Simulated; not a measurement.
Subject: the energy change from cell B to cell A (net 1 S added, other atoms rearranged, in a slab cell with four atoms a plane). Reaction: cell B + 1/2 S2 (gas) → cell A. A negative value means that the right-hand side lies lower.

Cell A: a stack of composition Zn17S17 on the in-plane vectors of ZnS (zinc blende, F-43m) (111), but not a cut of that crystal, 34 atoms, hexagonal cell of 7.70 Å (51.3 Å²), symmetry P3m1 within 0.02 Å, 12.7 Å thick under 15 Å of vacuum, so it may be strained; planes from bottom to top: Zn | S4 | Zn4 | S4 | Zn4 | S4 | Zn4 | ZnS4 | Zn3 | S, its two faces unlike (dipole correction applied); a model cell; spin state with PBE: run without spin, k-point mesh 4×4×1.
```xyz
34
Lattice="7.6984 0.0000 0.0000 3.8492 6.6670 0.0000 0.0000 0.0000 28.1911" Properties=species:S:1:pos:R:3 pbc="T T T"
S      0.0000     0.0000     8.8514
Zn     1.7823     1.0290     9.8461
S      1.9170     1.1068    12.1717
Zn     3.8492     2.2223    12.8747
S      3.8492     2.2223    15.2168
Zn     0.0000     0.0000    16.4135
S      0.0000     0.0000    18.9296
Zn     2.1587     1.2463    19.4171
S      1.9911     3.2951     8.9587
Zn     3.8492     4.6090     9.8461
S      3.8492     4.4534    12.1717
Zn     5.7636     5.5617    12.9471
S      5.7237     5.5848    15.3117
Zn     1.9267     3.3323    15.9672
S      1.9193     3.3366    18.3014
Zn     3.8492     4.1744    19.4171
S      3.8492     0.0768     8.9587
Zn     5.9161     1.0290     9.8461
S      5.7814     1.1068    12.1717
Zn     7.6984     2.2106    12.9471
S      7.6984     2.1645    15.3117
Zn     3.8492     0.0024    15.9672
S      3.8492    -0.0061    18.3014
Zn     5.5397     1.2463    19.4171
S      5.7073     3.2951     8.9587
Zn     7.6984     4.4447     9.6507
S      7.6984     4.4447    12.0703
Zn     9.6332     5.5617    12.9471
S      9.6731     5.5848    15.3117
Zn     5.7717     3.3323    15.9672
S      5.7791     3.3366    18.3014
Zn     7.6984     4.4447    18.5193
Zn     3.8492     2.2223     8.1347
S      3.8492     2.2223    20.8589
```

Cell B: a stack of composition Zn17S16 on the in-plane vectors of ZnS (zinc blende, F-43m) (111), but not a cut of that crystal, 33 atoms, hexagonal cell of 7.70 Å (51.3 Å²), symmetry Cm within 0.02 Å, 13.4 Å thick under 14 Å of vacuum, so it may be strained; planes from bottom to top: Zn | S4 | Zn4 | S4 | Zn4 | S4 | Zn4 | Zn3S4 | Zn, the topmost Zn atom all but detached from the surface (too far from any S atom for a bond), its two faces unlike (dipole correction applied); a model cell; spin state with PBE: run without spin, k-point mesh 4×4×1.
```xyz
33
Lattice="7.6984 0.0000 0.0000 3.8492 6.6670 0.0000 0.0000 0.0000 27.2350" Properties=species:S:1:pos:R:3 pbc="T T T"
S     -0.0047     0.0110     8.9110
Zn     1.7859     1.0464     9.8901
S      1.9169     1.1218    12.2177
Zn     3.8445     2.2309    12.9592
S      3.8443     2.2342    15.3170
Zn    -0.0051    -0.0051    16.0748
S     -0.0046    -0.1491    18.4381
Zn     1.7985     1.1796    18.5987
S      1.9984     3.2948     8.9654
Zn     3.8444     4.6035     9.8765
S      3.8444     4.4508    12.2048
Zn     5.7922     5.5488    12.9193
S      5.7799     5.5508    15.2767
Zn     1.9379     3.3538    16.1443
S      2.0493     3.4093    18.5054
Zn     3.8385     4.5475    21.5492
S      3.8447     0.0968     8.9850
Zn     5.9033     1.0467     9.8900
S      5.7722     1.1218    12.2176
Zn     7.6937     2.2580    12.9566
S      7.6935     2.2543    15.3116
Zn     3.8441     0.0044    16.0442
S      3.8446    -0.0009    18.4531
Zn     5.8907     1.1795    18.5992
S      5.6905     3.2951     8.9654
Zn     7.6937     4.4480     9.5819
S      7.6937     4.4472    11.9993
Zn     9.5950     5.5488    12.9192
S      9.6069     5.5509    15.2766
Zn     5.7506     3.3537    16.1445
S      5.6402     3.4093    18.5058
Zn     7.6940     4.3065    18.6236
Zn     3.8445     2.2220     8.1079
```

Reference: an isolated S2 molecule (triplet) in a box of 11 × 11 × 14 Å.

All numbers come from an electronic-structure code, plane waves with PAW, the program's default PAW set, cutoff 420 eV, 500 eV for r2SCAN. The structures are at rest with PBE, within the held lattices; other levels are single points on them. HSE06 runs on coarser k-point meshes, mended by the PBE difference between the two meshes. Neutral cells; Fermi-Dirac smearing of at most 0.05 eV in the solids, energies taken to zero width. The lattices are those relaxed with PBE or held as stated, so at other levels the solids can be strained, which adds to the spread. Larger cells are relaxed from a start prepared with the learned potential CHGNet, on a coarser mesh till forces fall under 0.03 eV/Å, which some starts already meet. A dispersion term (D3(BJ), or D4 for r2SCAN) was computed beside these levels and is taken off wherever the name lacks it. Static lattices, no vibrational contributions. No structure search was made; lower ones may exist. No correction for cell size. Cell A has symmetry P3m1 within 0.02 Å and got no random move, so less symmetric positions, which may lie lower, weren't tried.

Task: Predict the value from PBE.

Result: -2.15 eV, for cell B + 1/2 S2 (gas) → cell A.

Task: How does the value move with the functional?

Result: 
```
Method  value (eV)  less PBE
------  ----------  --------
r2SCAN       -2.64     -0.49
HSE06        -2.48     -0.33
```

The levels shown span 0.49 eV, from r2SCAN (-2.64) to PBE (-2.15).
